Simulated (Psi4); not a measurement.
Psi4 1.11, PBE0/def2-svp: toluene (Cc1ccccc1), 15 atoms. The geometry is a generated start, not checked to be a minimum at this level.

```
Property                                                 Result
-------------------------------  ------------------------------
task                                                   gradient
method                                                     pbe0
basis                                                  def2-svp
memory                                                     7 GB
scf_type                                           df (default)
guess                            auto, which took SAD (default)
diis_max_vecs                                      10 (default)
scf_initial_accelerator                         adiis (default)
e_convergence                                   1e-08 (default)
d_convergence                                   1e-08 (default)
basis functions (reference run)                             138
grid points (reference run)                             2674494
```

```xyz
15

C     -2.2116    -0.1040     0.0149
C     -0.7138    -0.0319     0.0184
C      0.0517    -1.1783     0.1924
C      1.4339    -1.1162     0.1743
C      2.0725     0.0970    -0.0181
C      1.3194     1.2451    -0.1934
C     -0.0625     1.1797    -0.1755
H     -2.6457     0.8342     0.3540
H     -2.5635    -0.9088     0.6563
H     -2.5722    -0.2965    -0.9962
H     -0.4413    -2.1287     0.3437
H      2.0148    -2.0167     0.3135
H      3.1511     0.1494    -0.0292
H      1.8117     2.1953    -0.3431
H     -0.6445     2.0805    -0.3118
```
Charge 0, spin multiplicity 1.

Yardstick: the run with dft_radial_points = 200, dft_spherical_points = 974, dft_pruning_scheme = none (default), which is not proven converged either. One run each, on a shared machine, so no times are given.

Settings tried, all else as in the reference:
- dft_radial_points = 75 (default), dft_spherical_points = 302 (default), dft_pruning_scheme = robust
- dft_radial_points = 50, dft_spherical_points = 194
- dft_radial_points = 75 (default), dft_spherical_points = 302 (default)
- dft_radial_points = 75 (default), dft_spherical_points = 434
- dft_radial_points = 99, dft_spherical_points = 590
- dft_radial_points = 150, dft_spherical_points = 770
- dft_radial_points = 75 (default), dft_spherical_points = 302 (default), dft_pruning_scheme = treutler
- dft_radial_points = 99, dft_spherical_points = 590, dft_pruning_scheme = treutler
- dft_radial_points = 25, dft_spherical_points = 50
- dft_radial_points = 35, dft_spherical_points = 110

### Question
Which settings reproduce the reference to 0.10 meV/atom in energy, 1.0 meV/Å in forces (largest component)?

### Answer
Within it: dft_radial_points = 150, dft_spherical_points = 770; dft_radial_points = 75 (default), dft_spherical_points = 434; dft_radial_points = 99, dft_spherical_points = 590. At the edge (between 0.75 and 1.33 times the tolerance): dft_radial_points = 75 (default), dft_spherical_points = 302 (default), dft_pruning_scheme = robust; dft_radial_points = 75 (default), dft_spherical_points = 302 (default). Outside: dft_radial_points = 99, dft_spherical_points = 590, dft_pruning_scheme = treutler; dft_radial_points = 50, dft_spherical_points = 194; dft_radial_points = 75 (default), dft_spherical_points = 302 (default), dft_pruning_scheme = treutler; dft_radial_points = 35, dft_spherical_points = 110; dft_radial_points = 25, dft_spherical_points = 50.

```
setting                                                                                                grid points  energy against the reference  difference in forces (largest component)
-----------------------------------------------------------------------------------------------------  -----------  ----------------------------  ----------------------------------------
the reference                                                                                              2674494                             —                                         —
dft_radial_points = 150, dft_spherical_points = 770                                                        1597866              −0.0010 meV/atom                               0.074 meV/Å
dft_radial_points = 75 (default), dft_spherical_points = 434                                                454041              +0.0043 meV/atom                               0.085 meV/Å
dft_radial_points = 99, dft_spherical_points = 590                                                          811238              −0.0041 meV/atom                                0.11 meV/Å
dft_radial_points = 75 (default), dft_spherical_points = 302 (default), dft_pruning_scheme = robust         215141          under 0.001 meV/atom                                 1.2 meV/Å
dft_radial_points = 75 (default), dft_spherical_points = 302 (default)                                      316119          under 0.001 meV/atom                                 1.2 meV/Å
dft_radial_points = 99, dft_spherical_points = 590, dft_pruning_scheme = treutler                           415680               −0.030 meV/atom                                 1.6 meV/Å
dft_radial_points = 50, dft_spherical_points = 194                                                          137758               −0.084 meV/atom                                 2.0 meV/Å
dft_radial_points = 75 (default), dft_spherical_points = 302 (default), dft_pruning_scheme = treutler       171581               −0.017 meV/atom                                 2.2 meV/Å
dft_radial_points = 35, dft_spherical_points = 110                                                           54746               +0.044 meV/atom                                  36 meV/Å
dft_radial_points = 25, dft_spherical_points = 50                                                            17933                 +1.1 meV/atom                                 120 meV/Å
```

Total energies are compared; such shifts often cancel in part in energy differences. The gradients leave out the derivatives of the grid weights. Also tried and not ranked: dft_radial_points = 99, dft_spherical_points = 590, dft_pruning_scheme = robust (same energy as a listed run). The tolerance is a choice made for this comparison.
